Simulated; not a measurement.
Start from Ti in the hcp (Mg type) structure (space group P6_3/mmc, No. 194; a = 2.9395 Å, c = 4.6539 Å; relaxed with 0.1 eV smearing). Axes: x lies along a and z along c of the hexagonal cell.

The values are results of plane-wave PAW DFT at the PBE level (unnamed code 420 eV), no SOC, earlier PAW set, not measurements.

Before the change:

| Property | Value |
|---|---|
| Shortest interatomic distance | 2.880 Å |

Modification: strain tensor (xx, yy, zz, yz, xz, xy) = (−0.63, +0.07, −0.13, −0.53, +0.38, +1.95) %, atoms relaxed at fixed cell.

Question: How does this affect the energy relative to the base, largest internal atomic displacement, stress and shortest interatomic distance?

Answer: The energy grows by 3.7 meV/atom; the largest internal atomic displacement comes out as 0.040 Å; the stress (xx, yy, zz, yz, xz, xy; compression positive) amounts to (1.2, 0.8, 0.5, 0.4, -0.3, -1.4) GPa; the shortest interatomic distance falls by 0.027 Å (2.880 Å → 2.853 Å).

Stability against distortions was not tested. All final runs are without spin polarisation.
